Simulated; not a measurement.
CaF2 (Fm-3m), PBEsol, rigid bands: N_c = 1.04e19 cm⁻³ at 300 K and an electron conductivity mass of 0.558 mₑ.

Q: For 1e17 electrons per cm³ at 300 K, place the Fermi level, estimate the Seebeck coefficient of a parabolic band with constant τ, and give mobility and conductivity for τ = 20 fs.

A: The level lies k_BT ln(N_c/n) = 0.120 eV below the conduction-band minimum. S ≈ −(k_B/e)[ln(N_c/n) + 5/2] = -616 μV/K, against -615 μV/K from the full bands (mean over directions). μ = eτ/m = 63.0 cm²/(V·s) and σ = neμ = 1.01 S/cm. τ is assumed, not computed.

Band transport and this doping are assumed; polarons and phonon drag are left out. Spin-orbit coupling is left out.
